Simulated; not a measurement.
For TiC (model structure, started from the CrB type, Cmcm, No. 63, 4 atoms in the cell), PBEsol (PAW) gives:

volume per atom: 9.93 Å³/atom
enthalpy of formation: -0.477 eV/atom

Q: What does PBE-D3(BJ) (plane waves, PAW) give for the same quantities?

A: 
- equilibrium volume per atom: 9.92 Å³/atom (hardly moves)
- formation enthalpy: -0.462 eV/atom (moves by +0.015 eV/atom)

Changes are worked out from the printed values.

Unless a cell is named, each level is at its own relaxed cell (PBEsol 9.93, PBE-D3(BJ) 9.92 Å³/atom).

The program's density-functional and Hartree–Fock values are scalar-relativistic unless marked +SOC, with PAW data made under PBE.

A model structure was made by putting elements into a prototype or built by hand; it is no filed structure, need not be a known phase, and can be a saddle point held by its symmetry.

The program is a quantum-chemistry and plane-wave code.
